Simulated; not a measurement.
Amorphous cells of 8 compositions: the gap between the highest filled and lowest empty level at the zone centre, by PBE and by a single point of r2SCAN on the same geometry (PBE, scalar-relativistic without spin-orbit coupling (plane waves to 420 eV, PAW); r2SCAN at 500 eV). The networks come from melt-quench runs on the CHGNet potential at compositions and starting densities chosen by hand, with anions pushed apart in the CHGNet dynamics, and DFT then relaxed them. The cells are small and were quenched far faster than real films, so single cells scatter. Defect or tail levels can set these gaps. The rows are the first to finish with both values and no moments.

| cell | PBE gap x (eV) | r2SCAN gap y (eV) |
|---|---|---|
| A (Si30N41Sc, 2.99 g/cm3) | 2.00 | 2.38 |
| B (Si45N60, 3.01 g/cm3) | 2.10 | withheld |
| C (Si30N41B, 2.92 g/cm3) | 2.32 | 2.77 |
| D (Si30N41In, 3.10 g/cm3) | 2.40 | 2.80 |
| E (Si30N41Lu, 3.20 g/cm3) | 2.44 | 2.85 |
| F (Si54O48N40, 2.51 g/cm3) | 2.50 | 3.00 |
| G (Si30N41Al, 2.96 g/cm3) | 2.55 | 3.02 |
| H (Si30N41Ga, 3.04 g/cm3) | 2.72 | 3.15 |

Task: Fit a straight line through the 7 full rows and predict the withheld value for B (Si45N60, 3.01 g/cm3).

Result: Means: x = 2.419, y = 2.853. Slope = Σ(Δx Δy) / Σ(Δx²) = 0.3305 / 0.3005 = 1.1; the r.m.s. residual is 0.033. Prediction: 2.853 + 1.1 × (2.10 − 2.419) = 2.50. The run gave 2.51, 0.01 above the line.
